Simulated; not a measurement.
```xyz
32
Lattice="6.1624 0.1332 -0.1199 -2.9653 5.1177 0.0836 -0.2027 0.0432 9.3456" Properties=species:S:1:pos:R:3 pbc="T T T"
Al    -0.1595     1.6604    -0.1710
Al     0.0851     1.7622     4.7903
B     -1.0976     4.5121     0.1849
Al    -1.4682     4.3753     4.7689
B      2.5386     1.9168     0.0290
B      3.2986     1.8178     4.7124
B      1.8749     4.4223    -0.0129
Al     1.5746     4.4019     4.6146
Al     1.5338     0.9642     2.3195
B      1.1198     0.7389     7.2186
Al     0.0712     3.4697     2.1749
Al    -0.0343     3.5808     7.1585
Al     4.5474     1.0252     2.1136
B      4.1840     0.7215     7.0045
Al     3.1656     3.5487     2.1582
Al     2.9933     3.4717     7.0138
N     -0.0436     1.6932     1.7084
N      0.3314     1.7994     6.6732
N     -1.4808     4.3702     1.6358
N     -1.6684     4.5137     6.6432
N      2.9705     1.8116     1.4504
N      3.4862     1.8051     6.2683
N      1.6199     4.4011     1.5150
N      1.4610     4.5129     6.4438
N      1.7569     1.0515     4.1557
N      1.4635     0.8245     8.7650
N      0.0398     3.4988     4.0801
N     -0.5742     3.5237     8.9097
N      4.5406     1.1013     4.0003
N      4.4790     0.6518     8.5029
N      3.1683     3.4327     4.0885
N      2.3341     3.2824     8.7601
```

Values marked by level come from PBE (plane waves to 420 eV, PAW); HSE06 (plane waves to 420 eV, PAW). Geometries and values that name no level are of the first. Scalar-relativistic, without spin–orbit coupling; PBE gaps are too small against experiment. Its k-point mesh 4×4×2, Fermi–Dirac width 0.01 eV. HSE06 ran on meshes of its own (3×3×2); its edges and gaps are taken over the mesh and over extra points off it, mostly where PBE has its edges.

Give the composition and order of this alloy cell, and its volume, bond lengths and gap.

A 32-atom cell of (B,Al)N started in the wurtzite structure, site fractions B 0.375, Al 0.625, short-range order +0.02 in the first shell of the mixed sites (0 is random, a negative value favours unlike neighbours), space group P1 at the end.
| Property | Value |
|---|---|
| volume per atom | 9.32 Å³ |
| Al–N bonds | 1.895 Å on average, from 1.833 to 2.067 (40) |
| B–N bonds | 1.540 Å on average, from 1.406 to 1.809 (19) |
| check of the structure type | not passed: over a tenth of the atoms count other neighbours than the ideal type within 1.2 times their shortest bond (scaled by covalent radii), so no mixing enthalpy is given |
| PBE gap over the mesh and listed points off it | 3.23 eV |
| HSE06 gap (3×3×2 mesh) | 4.42 eV |
